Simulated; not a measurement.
# InCuS2, point defects

Start from an 8-atom supercell of InCuS2 in the chalcopyrite structure (space group I-42d, No. 122) at its relaxed geometry.

```
CELL_PARAMETERS angstrom
     -2.74161     2.74161     5.52189
      5.48323     0.00000     0.00000
      0.00000     5.48323     0.00000
ATOMIC_POSITIONS crystal
  Cu 0.50000 0.25000 0.25000
  Cu 0.00000 0.00000 0.00000
  In 0.50000 0.75000 0.75000
  In 0.00000 0.50000 0.50000
  S  0.75000 0.12500 0.34207
  S  0.75000 0.62500 0.90793
  S  0.25000 0.90793 0.12500
  S  0.25000 0.34207 0.62500
```

One neutral defect a cell, atoms relaxed at fixed cell.

Computed with PBEsol/PAW, without spin-orbit coupling.

```json
[
 {"change": "perfect supercell", "largest displacement of a host atom from its site in the perfect cell": "–", "pressure": "0.0 GPa"},
 {"change": "In on a S site (antisite)", "largest displacement of a host atom from its site in the perfect cell": "0.67 Å", "pressure": "4.1 GPa"},
 {"change": "In on a Cu site (antisite), symmetric start", "largest displacement of a host atom from its site in the perfect cell": "0.18 Å", "pressure": "14.3 GPa"},
 {"change": "S on a In site (antisite)", "largest displacement of a host atom from its site in the perfect cell": "0.23 Å", "pressure": "…"},
 {"change": "Co on a Cu site, symmetric start", "largest displacement of a host atom from its site in the perfect cell": "0.08 Å", "pressure": "-0.6 GPa"},
 {"change": "Cu on a In site (antisite)", "largest displacement of a host atom from its site in the perfect cell": "0.16 Å", "pressure": "…"}
]
```

### Question
Complete the table.

### Answer

- S on a In site (antisite), pressure: -1.0 GPa
- Cu on a In site (antisite), pressure: -7.0 GPa

The magnetic state is the one reached from the starting moments; the real material's order can differ, and small cells can't hold many antiferromagnetic ones. In so small a cell the defect repeats every few ångströms: this is an ordered compound, not a dilute defect. A case with no gap was solved on a k-mesh chosen for an insulator, which is coarse for it. Defects with a symmetric start kept the site's symmetry and may sit on a saddle; the others started slightly shaken. Spin-polarised in the final run: Co on a Cu site; the other runs are not.
